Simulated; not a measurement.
Cell and atoms of liquid or glassy (it is in mid-quench) Al$_{45}$O$_{72}$H$_{9}$: The frame is taken from the quench, at a set temperature of 2175 K (mean kinetic temperature of the ramp that ends there 2316 K), run with the CHGNet potential and a short-range wall. O atoms were pushed apart under 1.9 Å during the dynamics, to hinder bonds among them. The volume is set by the preparation, not predicted. It is a model cell: composition and starting density were chosen by hand, and all elements were melted together. The stretch lasted under a few ps.

```yaml
crystal:
  lattice:
    - [10.64792, 0.00000, 0.00000]
    - [0.00000, 10.64792, 0.00000]
    - [0.00000, 0.00000, 10.64792]
  atoms:
    - { symbol: Al, position: [0.51914, 0.66534, 0.45385] }
    - { symbol: Al, position: [0.53595, 0.44424, 0.30982] }
    - { symbol: Al, position: [0.76266, 0.59759, 0.52289] }
    - { symbol: Al, position: [0.38299, 0.83635, 0.68289] }
    - { symbol: Al, position: [0.92363, 0.66361, 0.26649] }
    - { symbol: Al, position: [0.97103, 0.24586, 0.19125] }
    - { symbol: Al, position: [0.99597, 0.09457, 0.96045] }
    - { symbol: Al, position: [0.26579, 0.63774, 0.60513] }
    - { symbol: Al, position: [0.04287, 0.94954, 0.62125] }
    - { symbol: Al, position: [0.38961, 0.83793, 0.03271] }
    - { symbol: Al, position: [0.85695, 0.70009, 0.01260] }
    - { symbol: Al, position: [0.36325, 0.00300, 0.30931] }
    - { symbol: Al, position: [0.03617, 0.42747, 0.53487] }
    - { symbol: Al, position: [0.81359, 0.50657, 0.81115] }
    - { symbol: Al, position: [0.89325, 0.88026, 0.79576] }
    - { symbol: Al, position: [0.24823, 0.08275, 0.82115] }
    - { symbol: Al, position: [0.00255, 0.66051, 0.70370] }
    - { symbol: Al, position: [0.75751, 0.31678, 0.43958] }
    - { symbol: Al, position: [0.61354, 0.14049, 0.21131] }
    - { symbol: Al, position: [0.56870, 0.30910, 0.05484] }
    - { symbol: Al, position: [0.90096, 0.82288, 0.46626] }
    - { symbol: Al, position: [0.62430, 0.84421, 0.88323] }
    - { symbol: Al, position: [0.39812, 0.34244, 0.85241] }
    - { symbol: Al, position: [0.95641, 0.19575, 0.73680] }
    - { symbol: Al, position: [0.28458, 0.33284, 0.12433] }
    - { symbol: Al, position: [0.31366, 0.45772, 0.45703] }
    - { symbol: Al, position: [0.30950, 0.59110, 0.20851] }
    - { symbol: Al, position: [0.70158, 0.77924, 0.22663] }
    - { symbol: Al, position: [0.01535, 0.49911, 0.09353] }
    - { symbol: Al, position: [0.26189, 0.57652, 0.88111] }
    - { symbol: Al, position: [0.71690, 0.99197, 0.64855] }
    - { symbol: Al, position: [0.09935, 0.41285, 0.83199] }
    - { symbol: Al, position: [0.67124, 0.25453, 0.70739] }
    - { symbol: Al, position: [0.22751, 0.20315, 0.50205] }
    - { symbol: Al, position: [0.59915, 0.90247, 0.43332] }
    - { symbol: Al, position: [0.19572, 0.09057, 0.11574] }
    - { symbol: Al, position: [0.78648, 0.40971, 0.03540] }
    - { symbol: Al, position: [0.56791, 0.62005, 0.06835] }
    - { symbol: Al, position: [0.50650, 0.07871, 0.89594] }
    - { symbol: Al, position: [0.14610, 0.78386, 0.13750] }
    - { symbol: Al, position: [0.51963, 0.16816, 0.49393] }
    - { symbol: Al, position: [0.22242, 0.77895, 0.42324] }
    - { symbol: Al, position: [0.94045, 0.14883, 0.45098] }
    - { symbol: Al, position: [0.07776, 0.95727, 0.32849] }
    - { symbol: Al, position: [0.53581, 0.45385, 0.61269] }
    - { symbol: O, position: [0.22109, 0.80767, 0.59561] }
    - { symbol: O, position: [0.83447, 0.85569, 0.29904] }
    - { symbol: O, position: [0.55662, 0.30928, 0.21627] }
    - { symbol: O, position: [0.75678, 0.87963, 0.52680] }
    - { symbol: O, position: [0.35042, 0.95476, 0.13348] }
    - { symbol: O, position: [0.85545, 0.56928, 0.65419] }
    - { symbol: O, position: [0.93951, 0.81096, 0.62606] }
    - { symbol: O, position: [0.85534, 0.87830, 0.98208] }
    - { symbol: O, position: [0.48083, 0.91921, 0.93941] }
    - { symbol: O, position: [0.04755, 0.55314, 0.24199] }
    - { symbol: O, position: [0.00304, 0.24851, 0.86399] }
    - { symbol: O, position: [0.17330, 0.48475, 0.02937] }
    - { symbol: O, position: [0.06316, 0.14007, 0.61625] }
    - { symbol: O, position: [0.06448, 0.79077, 0.38956] }
    - { symbol: O, position: [0.37358, 0.17343, 0.87458] }
    - { symbol: O, position: [0.77061, 0.35461, 0.84822] }
    - { symbol: O, position: [0.35823, 0.14663, 0.41951] }
    - { symbol: O, position: [0.38936, 0.63462, 0.02855] }
    - { symbol: O, position: [0.08991, 0.56474, 0.83478] }
    - { symbol: O, position: [0.09112, 0.93404, 0.17137] }
    - { symbol: O, position: [0.71517, 0.24103, 0.03537] }
    - { symbol: O, position: [0.31104, 0.63477, 0.43352] }
    - { symbol: O, position: [0.77463, 0.64712, 0.15175] }
    - { symbol: O, position: [0.47231, 0.40319, 0.44473] }
    - { symbol: O, position: [0.39813, 0.33703, 0.01385] }
    - { symbol: O, position: [0.59581, 0.62818, 0.59176] }
    - { symbol: O, position: [0.54168, 0.03094, 0.32065] }
    - { symbol: O, position: [0.31947, 0.69181, 0.76628] }
    - { symbol: O, position: [0.61285, 0.76955, 0.35544] }
    - { symbol: O, position: [0.57609, 0.80203, 0.09810] }
    - { symbol: O, position: [0.73551, 0.02256, 0.17044] }
    - { symbol: O, position: [0.47778, 0.59126, 0.24970] }
    - { symbol: O, position: [0.54571, 0.78272, 0.73694] }
    - { symbol: O, position: [0.43958, 0.82880, 0.50077] }
    - { symbol: O, position: [0.23574, 0.93106, 0.37056] }
    - { symbol: O, position: [0.11373, 0.59161, 0.53202] }
    - { symbol: O, position: [0.18732, 0.36822, 0.49957] }
    - { symbol: O, position: [0.28227, 0.74957, 0.24190] }
    - { symbol: O, position: [0.52149, 0.14557, 0.07088] }
    - { symbol: O, position: [0.87690, 0.66193, 0.42158] }
    - { symbol: O, position: [0.81012, 0.16815, 0.63175] }
    - { symbol: O, position: [0.85655, 0.23063, 0.32144] }
    - { symbol: O, position: [0.26979, 0.40706, 0.79614] }
    - { symbol: O, position: [0.01828, 0.38742, 0.69398] }
    - { symbol: O, position: [0.53439, 0.45973, 0.80800] }
    - { symbol: O, position: [0.92061, 0.37549, 0.12097] }
    - { symbol: O, position: [0.90290, 0.06153, 0.82525] }
    - { symbol: O, position: [0.96366, 0.97807, 0.46667] }
    - { symbol: O, position: [0.71737, 0.91031, 0.77923] }
    - { symbol: O, position: [0.37823, 0.50302, 0.61452] }
    - { symbol: O, position: [0.65712, 0.68786, 0.91737] }
    - { symbol: O, position: [0.95519, 0.10071, 0.11107] }
    - { symbol: O, position: [0.72259, 0.37579, 0.61622] }
    - { symbol: O, position: [0.30967, 0.14160, 0.21153] }
    - { symbol: O, position: [0.71310, 0.47730, 0.36872] }
    - { symbol: O, position: [0.64679, 0.20941, 0.40301] }
    - { symbol: O, position: [0.05078, 0.88145, 0.79050] }
    - { symbol: O, position: [0.89046, 0.51955, 0.97857] }
    - { symbol: O, position: [0.92221, 0.34523, 0.46436] }
    - { symbol: O, position: [0.34416, 0.97466, 0.75425] }
    - { symbol: O, position: [0.49965, 0.27102, 0.63590] }
    - { symbol: O, position: [0.33161, 0.43510, 0.26929] }
    - { symbol: O, position: [0.64919, 0.48256, 0.04168] }
    - { symbol: O, position: [0.61959, 0.12891, 0.80306] }
    - { symbol: O, position: [0.58294, 0.04061, 0.58690] }
    - { symbol: O, position: [0.15388, 0.05991, 0.95078] }
    - { symbol: O, position: [0.10464, 0.12350, 0.36536] }
    - { symbol: O, position: [0.87553, 0.69859, 0.83000] }
    - { symbol: O, position: [0.26541, 0.17127, 0.66669] }
    - { symbol: O, position: [0.14445, 0.24774, 0.12192] }
    - { symbol: O, position: [0.22102, 0.78225, 0.96612] }
    - { symbol: O, position: [0.99285, 0.72366, 0.12078] }
    - { symbol: H, position: [0.17392, 0.79030, 0.86476] }
    - { symbol: H, position: [0.76608, 0.25123, 0.95171] }
    - { symbol: H, position: [0.35415, 0.18321, 0.68713] }
    - { symbol: H, position: [0.51386, 0.70907, 0.79265] }
    - { symbol: H, position: [0.55974, 0.44526, 0.89791] }
    - { symbol: H, position: [0.81777, 0.06078, 0.14483] }
    - { symbol: H, position: [0.84623, 0.93586, 0.03475] }
    - { symbol: H, position: [0.82779, 0.94929, 0.26219] }
    - { symbol: H, position: [0.38525, 0.15170, 0.17429] }
```

All values below come from PBE, scalar-relativistic without spin-orbit coupling (plane waves to 420 eV, PAW). Sampling: the zone centre alone; Fermi-Dirac width 0.1 eV; no spin polarisation.

Q: What static pressure (without the ions' kinetic part) does the frame have on this sampling and cutoff?

A: 9.81 GPa

Q: Predict the force on each atom.

A: 
| atom | Fx | Fy | Fz |
|---|---|---|---|
| Al1 | -3.43 | 2.76 | -1.67 |
| Al2 | 2.55 | -0.40 | -2.27 |
| Al3 | -1.03 | -2.29 | -0.58 |
| Al4 | 0.62 | 0.61 | -0.52 |
| Al5 | 1.93 | -0.42 | -0.37 |
| Al6 | 0.58 | -2.88 | 2.13 |
| Al7 | -0.83 | 0.96 | -3.06 |
| Al8 | -0.32 | -0.89 | 1.71 |
| Al9 | 2.56 | -0.09 | 1.42 |
| Al10 | -0.63 | -2.82 | 1.94 |
| Al11 | -0.21 | 1.39 | -3.17 |
| Al12 | 1.72 | 1.30 | -1.23 |
| Al13 | 0.98 | 1.87 | 1.28 |
| Al14 | 0.83 | 2.78 | -1.81 |
| Al15 | -3.30 | -1.13 | 3.46 |
| Al16 | 0.79 | -0.38 | -2.13 |
| Al17 | -1.22 | 0.17 | 0.32 |
| Al18 | 1.23 | 3.08 | 0.19 |
| Al19 | 1.24 | -1.31 | 1.52 |
| Al20 | -2.54 | -0.26 | 0.63 |
| Al21 | -0.50 | -0.73 | -1.54 |
| Al22 | -1.94 | -2.57 | 1.26 |
| Al23 | 1.21 | -1.99 | -2.14 |
| Al24 | -3.13 | -0.95 | -7.33 |
| Al25 | -1.71 | 1.83 | 2.75 |
| Al26 | 1.26 | 0.57 | -0.75 |
| Al27 | 2.11 | 0.20 | -0.52 |
| Al28 | -1.77 | 1.31 | -3.79 |
| Al29 | 3.00 | 1.59 | -0.26 |
| Al30 | 0.47 | 1.94 | 1.43 |
| Al31 | 0.52 | 2.30 | -1.31 |
| Al32 | 0.10 | -6.01 | -0.82 |
| Al33 | -0.26 | -1.37 | 1.03 |
| Al34 | -1.91 | -1.62 | 0.28 |
| Al35 | -1.26 | 4.48 | 4.06 |
| Al36 | -1.72 | -4.71 | -1.35 |
| Al37 | 1.11 | -2.79 | -0.31 |
| Al38 | -1.04 | 4.17 | -0.94 |
| Al39 | -1.75 | -0.48 | 2.73 |
| Al40 | 0.59 | 1.12 | -1.49 |
| Al41 | -1.49 | -0.50 | 0.69 |
| Al42 | 1.24 | -0.17 | -0.35 |
| Al43 | 1.81 | 2.16 | 0.46 |
| Al44 | 0.75 | 0.49 | 1.76 |
| Al45 | 0.33 | -1.81 | 0.22 |
| O46 | -0.42 | 0.04 | -0.75 |
| O47 | 0.71 | 0.80 | -1.08 |
| O48 | 0.39 | 0.82 | 0.30 |
| O49 | -3.24 | 1.09 | -0.61 |
| O50 | -1.58 | -0.09 | 1.14 |
| O51 | 0.85 | -0.26 | 0.20 |
| O52 | 0.85 | -0.80 | 0.09 |
| O53 | 0.81 | -8.65 | -6.98 |
| O54 | 3.19 | 2.26 | -3.56 |
| O55 | 0.22 | -1.05 | 1.56 |
| O56 | 4.50 | 3.73 | 8.37 |
| O57 | 0.86 | -0.80 | 0.15 |
| O58 | -1.67 | -2.43 | -1.08 |
| O59 | -2.50 | 0.26 | -1.53 |
| O60 | 0.06 | 1.21 | -0.26 |
| O61 | -0.29 | 0.19 | 0.34 |
| O62 | 1.75 | 0.30 | 2.65 |
| O63 | 0.36 | -0.83 | 0.05 |
| O64 | 0.35 | 5.66 | -1.49 |
| O65 | 1.14 | 1.58 | -1.04 |
| O66 | 3.50 | 1.79 | -0.67 |
| O67 | 1.73 | -1.60 | 0.44 |
| O68 | 0.53 | 0.97 | 2.07 |
| O69 | 0.28 | 0.26 | 2.11 |
| O70 | 2.21 | 2.62 | 0.85 |
| O71 | 2.24 | -2.96 | -2.20 |
| O72 | -1.72 | -2.83 | 0.91 |
| O73 | -0.72 | -1.54 | -0.55 |
| O74 | -0.28 | -3.36 | 0.30 |
| O75 | 0.93 | -1.96 | 2.41 |
| O76 | 0.19 | 0.45 | 0.72 |
| O77 | 3.31 | 0.36 | 0.00 |
| O78 | -3.41 | -0.78 | 1.72 |
| O79 | 1.91 | -0.56 | 0.14 |
| O80 | 0.93 | 1.06 | 1.17 |
| O81 | -1.65 | -0.77 | 3.62 |
| O82 | 0.43 | -2.46 | -1.09 |
| O83 | -2.78 | -1.34 | -2.14 |
| O84 | -0.47 | -1.26 | -1.44 |
| O85 | -1.89 | -0.40 | 1.03 |
| O86 | 0.42 | -2.10 | -0.47 |
| O87 | 0.72 | -3.68 | -3.07 |
| O88 | -2.93 | 2.25 | 1.54 |
| O89 | -0.74 | -0.69 | -0.55 |
| O90 | -1.84 | -2.04 | 1.42 |
| O91 | -1.03 | -1.56 | 1.17 |
| O92 | 0.04 | -1.67 | -0.31 |
| O93 | 0.07 | 1.45 | 0.04 |
| O94 | 4.21 | 0.20 | 0.26 |
| O95 | -1.94 | 1.69 | -0.41 |
| O96 | 0.81 | -2.34 | 1.79 |
| O97 | -0.96 | 1.38 | 0.89 |
| O98 | -2.55 | 2.85 | -2.51 |
| O99 | -1.68 | 3.35 | 2.61 |
| O100 | -1.66 | 0.16 | 1.28 |
| O101 | -0.57 | -0.26 | 0.04 |
| O102 | 4.11 | 0.72 | -0.58 |
| O103 | 0.17 | 2.97 | -2.36 |
| O104 | 1.20 | 0.53 | 2.06 |
| O105 | -0.06 | -1.34 | -0.02 |
| O106 | 1.22 | 0.82 | 0.59 |
| O107 | -3.06 | -1.69 | -1.81 |
| O108 | -3.65 | -2.42 | 0.38 |
| O109 | 1.65 | 1.44 | 0.06 |
| O110 | -2.34 | -0.45 | -3.27 |
| O111 | 0.94 | 0.03 | 0.89 |
| O112 | -1.52 | 2.19 | 0.28 |
| O113 | 1.54 | 0.48 | 1.17 |
| O114 | -0.04 | 0.74 | 0.06 |
| O115 | -2.01 | 1.40 | 0.06 |
| O116 | -1.46 | -0.14 | -0.93 |
| O117 | -0.63 | -0.37 | -1.83 |
| H118 | 0.97 | 1.06 | 3.61 |
| H119 | -1.27 | -1.02 | 0.44 |
| H120 | 0.51 | 0.19 | -0.73 |
| H121 | 0.85 | 1.11 | -1.92 |
| H122 | 1.20 | 1.52 | -1.41 |
| H123 | -0.38 | 0.17 | -0.10 |
| H124 | -1.45 | 7.31 | 6.93 |
| H125 | -0.79 | -1.33 | -0.03 |
| H126 | 4.76 | -0.16 | -2.70 |
(forces in eV/Å)
